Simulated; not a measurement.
## Mg under a change: biaxial strain −2.50 %, plane normal [001], relaxed out of plane

Consider Mg in the hcp (Mg type) structure (space group P6_3/mmc, No. 194; a = 3.195 Å, c = 5.197 Å; relaxed with 0.1 eV smearing). Axes: x lies along a and z along c of the hexagonal cell.

Perturbation: biaxial strain −2.50 %, plane normal [001], relaxed out of plane (Cartesian); in-plane vectors clamped, the third vector and the atoms free.

Computed with plane-wave PAW DFT at the PBE level (unnamed code 420 eV), no spin-orbit coupling. k-mesh 21×21×11 (Γ-centred); smearing 0.1 eV (Fermi–Dirac).

```csv
quantity,base,changed,shift
space group,P6_3/mmc (No. 194),P6_3/mmc (No. 194),–
shortest interatomic distance,318.7 pm,311.5 pm,-7.12 pm
"pressure (mean of the normal stresses, compression positive)",0.0 GPa,1.5 GPa,+1.5 GPa
band gap,zero,zero,–
out-of-plane strain,–,+1.38 %,–
ratio −ε⊥/ε∥,–,0.55,–
```

Final structure (turned so that z lies along the plane normal):

```yaml
crystal:
  lattice:
    - [3.11534, 0.00000, 0.00000]
    - [1.55767, 2.69796, 0.00000]
    - [0.00000, 0.00000, 5.26823]
  atoms:
    - { symbol: Mg, position: [0.66667, 0.66667, 0.75000] }
    - { symbol: Mg, position: [0.33333, 0.33333, 0.25000] }
```

Cost of the whole job for the changed cell (relaxation, final SCF and bands): roughly 19 core-seconds.

Stability against distortions was not tested.
